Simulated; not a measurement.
Start from La$_{2}$O$_{3}$ (space group P-3m1, No. 164; a = 3.906 Å, c = 6.040 Å).

Levels (PAW): PBEsol (420 eV, no spin-orbit coupling); HSE06 (420 eV, no spin-orbit coupling).

The geometry is relaxed with PBEsol.

| Quantity | Result |
|---|---|
| PBEsol lowest conduction level above the VBM at special points | K 3.77 eV; M 3.79 eV; H 4.20 eV; Γ 4.25 eV |

With HSE06 at the same geometry, the lowest conduction level above the VBM at special points goes from K 3.77 eV; M 3.79 eV; H 4.20 eV; Γ 4.25 eV to K 5.30 eV; M 5.40 eV; H 5.92 eV; Γ 6.16 eV.

Single points use the geometry relaxed with PBEsol. HSE06 was sampled on its mesh, a few special points and the semilocal edge points, so its gap is an upper bound. The levels and masses belong to the bands next to the band gap. No phonon test of stability was made.
